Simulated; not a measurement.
Checking a run of the unnamed code on GeS (Pnma, 8 atoms in the cell). The aim is a self-consistent single point with DFT, PBE, plane waves, default PAW files.

Cell that was meant: a = 10.8789 Å, b = 3.6359 Å, c = 4.5643 Å, α = 90.00°, β = 90.00°, γ = 90.00°.

Part of the input:

Unnamed-code input:
```yaml
    - { symbol: S, position: [0.34517000, 0.75000000, 0.48521000] }
    - { symbol: S, position: [0.84517000, 0.75000000, 0.01479000] }
    - { symbol: S, position: [0.15483000, 0.25000000, 0.98521000] }
    - { symbol: S, position: [0.80461200, 0.68728300, 0.00216900] }
kpoints:
  mp_grid: { grid: [2, 4, 3] }
hamiltonian:
```

Output, abridged:

```
WARN basis.ecutwfc = 420 eV, the default
WARN dft: RAYON_NUM_THREADS=1 ignored (pool sized by the plan → 1); use --threads N
   [... lines left out ...]
Symmetry: 1 space group operations
Space group: P1 (ITA 1), of the structure as read, at distance tolerance 5.7e-5 Å
k-points: 14 of 24 (time reversal used)
Initial density: superposition of atomic densities (neutral atoms: chi_scale 0, normalization atom), corrected by the library's trained network
Initial wavefunctions: pseudopotential atomic-orbital guess
Eigensolver: davidson
Functional: x = pbe(κ = 0.804, μ = 0.2195149727645171), c = pbe(β = 0.06672455060314922)
SCF iter   1: F=—  HF=-41366.895359 eV  |F-HF|=—  |Δ(HF+E_count)|=         —  Δρ=3.49e0  dr2=3.64e4  ethr=1.77e-3  ⟨swp⟩=47.0  Hψ=32057  notcnv=7  defer=126
all-band conjugate gradients solve this SCF's bands
preconditioner: auto → Resta (q_TF=auto, 2.411 Å⁻¹)
SCF iter   2: F=—  HF=-28730.621520 eV  |F-HF|=—  |Δ(HF+E_count)|=    1.26e4  Δρ=2.50e0  dr2=3.54e4  ethr=1.77e-3  ⟨swp⟩=27.6  Hψ=23396  notcnv=0  defer=115
   [... lines left out ...]
WARN: the bands overlap at the fill by count (43 filled at each k-point of a channel) …
SCF 1 converged in 21 iterations: F = -21210.167633 eV  dr2 = 3.86e-8
Free energy (F): -21210.167633 eV
Internal energy: -21210.167633 eV  (E = F + TS)
E sigma→0 (E₀):  -21210.167633 eV
Fermi energy:    7.765822 eV
--- Forces (eV/Å), atoms counted from 1 ---
  atom   1  Ge     0.25406817     0.68508654     0.40076065
  atom   2  Ge     0.05781379     0.00176162    -0.07247429
  atom   3  Ge    -4.54721824     0.65916940    -1.54040864
  atom   4  Ge     0.12018026    -0.02546462    -0.09654902
  atom   5  S     -0.14994460     0.01717742    -0.10219741
  atom   6  S     -0.03088671    -0.00180626     0.13368455
  atom   7  S   1598.54026632   825.92292124   208.11445463
  atom   8  S     -0.16400234     0.00723041     0.09912417
  atom   9  S  -1594.08034536  -827.26609350  -206.93638493
--- Stress (GPa, compression-positive) ---
      634.509490     322.839805      84.969293
      322.839710     167.401390      42.815188
       84.969689      42.815416      10.635072
  P = ⅓ Tr σ = 270.8487 GPa (2708.487 kbar)
  The stress holds the Pulay correction. Without it, at fixed plane waves, as pw.x and ABINIT print it: P = 270.5729 GPa
```

Task: Is anything amiss in this input, and did it matter?

Result: The run is not sound. The fault is one atom entered twice. Two nuclei at or near one point give a huge ion-ion repulsion and overlapping cores, and the electron count is too high as well. To fix it, remove the duplicate atom. The run converged in 21 iterations without an error; against the sound input the pressure goes from 0.20 to 270.8 GPa, the largest force goes from 0.059 to 1811 eV/Å and no clean gap remains on the mesh (levels overlap or are partly filled), against 1.22 eV before. The full log also holds (shortened here): “WARN: iter 3: σ=0 fill of 43 bands saw a band overlap (occupied -26.9724 eV > unoccupied -27.1506 eV) — on an unconverged iterate often a transient of an (band_overlap_at_count)” and “WARN: iter 6: σ=0 fill of 43 bands saw a band overlap (occupied 3.8891 eV > unoccupied 3.4124 eV) — on an unconverged iterate often a transient of an (band_overlap_at_count)”.

An input that runs soundly differs in these lines (not the only fix; some lines may just follow from the change or write a value another way):
```diff
-    - { symbol: S, position: [0.80461200, 0.68728300, 0.00216900] }
```

With that input, the run converged in 6 iterations: free energy E − TS (on the zero of these files) -20790.2707 eV; top of the valence band (on the code's own zero) 6.51 eV; gap on the k-point mesh 1.22 eV; pressure 0.20 GPa; largest force (vector length) 0.059 eV/Å (DFT, PBE, plane waves, default PAW files).

On the sound input: the starting cell comes from a database of computed structures (which also holds hypothetical and non-ambient phases and stackings), without a prior relaxation at this level. Its lattice was rescaled by a random factor within 2.5 % of one. The unnamed code's pressure includes its estimate of the finite-basis (Pulay) stress.
